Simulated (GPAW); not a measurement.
Troubleshooting GPAW: a failed run on RhPb (P6/mmm, 6 atoms in the cell). The aim is a self-consistent single point with DFT LDA (Perdew-Wang 92), plane waves, GPAW PAW datasets LDA (gpaw-data 1.0.1).

Cell that was meant: a = 5.6780 Å, b = 5.6780 Å, c = 4.4280 Å, α = 90.00°, β = 90.00°, γ = 120.00°.

Part of the input:

```python
calc = GPAW(mode=PW(550),
            xc='LDA',
            kpts=(5, 5, 5),
            occupations={'name': 'fermi', 'width': 0.05},
            nbands=-10,
            convergence={'forces': 0.001},
            symmetry={'symmorphic': False, 'tolerance': 0.0005},
```

Log, with long lists cut:

```
Input parameters:
  convergence: {forces: 0.001}
  kpts: [5 5 5]
  maxiter: 100
  mode: {ecut: 550.0,
         name: pw}
  nbands: -10
  occupations: {name: fermi,
                width: 0.05}
  symmetry: {symmorphic: False,
             tolerance: 0.0005}

species:
  Rh:
    name: Rhodium
    Z: 45.0
    valence: 15
    core: 30
    charge: 0.0
    file: Rh.LDA.gz

    # Using partial waves for Rh as LCAO basis

  Pb:
    name: Lead
    Z: 82.0
    valence: 14
    core: 68
    charge: 0.0
    file: Pb.LDA.gz

    # Using partial waves for Pb as LCAO basis

Reference energy: -2090940.191593  # eV

Spin-paired calculation

Convergence criteria:
 Maximum [total energy] change in last 3 cyles: 0.0005 eV / valence electron
 Maximum integral of absolute [dens]ity change: 0.0001 electrons / valence electron
 Maximum integral of absolute [eigenst]ate change: 4e-08 eV^2 / valence electron
 Maximum change in the atomic [forces] across last 2 cycles: 0.001 eV/Ang OR
Maximum error relative to the maximum force is below inf
 Maximum number of scf [iter]ations: 100

Symmetries present (total): 24
Symmetries with fractional translations: 0
125 k-points: 5 x 5 x 5 Monkhorst-Pack grid
15 k-points in the irreducible part of the Brillouin zone
       k-points in crystal coordinates                weights
   0:     0.00000000    0.00000000    0.00000000          1/125
   1:     0.00000000    0.00000000    0.20000000          2/125
   2:     0.00000000    0.00000000    0.40000000          2/125
   [... 7 lines left out ...]
          ...
  14:     0.40000000    0.40000000    0.40000000         12/125

Wave functions: Plane wave expansion
  Cutoff energy: 550.000 eV
  Number of coefficients (min, max): 3605, 3633
  Pulay-stress correction: 0.000000 eV/Ang^3 (de/decut=0.000000)

Traceback (most recent call last):
   [... frames left out ...]
ValueError: Unknown occupation number object name: fermi
```

Task: Read the log: what does the program object to, and what is the fix?

Result: The fault is a value that the program does not know: 'fermi' is not the name of an occupation scheme in GPAW. To fix it, write 'fermi-dirac' for Fermi-Dirac smearing, or name another scheme that GPAW has. The program stopped before any SCF iteration.

The sound input it was made from uses another smearing scheme, Methfessel-Paxton, and differs as follows:
```diff
-            occupations={'name': 'fermi', 'width': 0.05},
+            occupations={'name': 'methfessel-paxton', 'width': 0.05, 'order': 1},
```

With that input, the run converged in 23 iterations: free energy E − TS (from the program's reference atoms) -40.4182 eV; Fermi level (on the code's own zero) 9.06 eV; pressure -3.31 GPa (DFT LDA (Perdew-Wang 92), plane waves, GPAW PAW datasets LDA (gpaw-data 1.0.1)).

On the sound input: the starting cell comes from a database of published, mostly measured structures (it also holds non-ambient and calculated ones), without a prior relaxation at this level. Spin-orbit coupling is off. Spin polarisation is off. With a pressure of about -3 GPa the cell is away from its equilibrium volume at this level.
